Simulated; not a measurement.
The parent structure is CdTe in the zinc blende structure (space group F-43m, No. 216; a = 6.5576 Å).

Levels (PAW): r2SCAN (500 eV, scalar-relativistic without spin-orbit coupling); HSE06 (420 eV, no spin-orbit coupling).

Its gap is 1.17 eV with r2SCAN and 1.51 eV with HSE06.

Now apply this change: a fraction x = 0.75 of the Cd sites is given to Zn, ordered in a cell of 8 atoms (starting symmetry P-43m) and fully relaxed.

With r2SCAN the gap becomes 1.54 eV.

Question: If the HSE06 correction stayed the same, what would the HSE06 gap be, and what does the HSE06 run give?

Answer: A rigid correction of +0.34 eV gives 1.88 eV. The HSE06 run gives 1.97 eV, so the correction itself changes by +0.09 eV.

Single points use the geometry relaxed with r2SCAN. Each cell is one ordered arrangement of few atoms, which overstates ordering effects compared with a random alloy. With Te present, leaving out spin-orbit coupling can change the band edges. Stability against distortions was not tested.
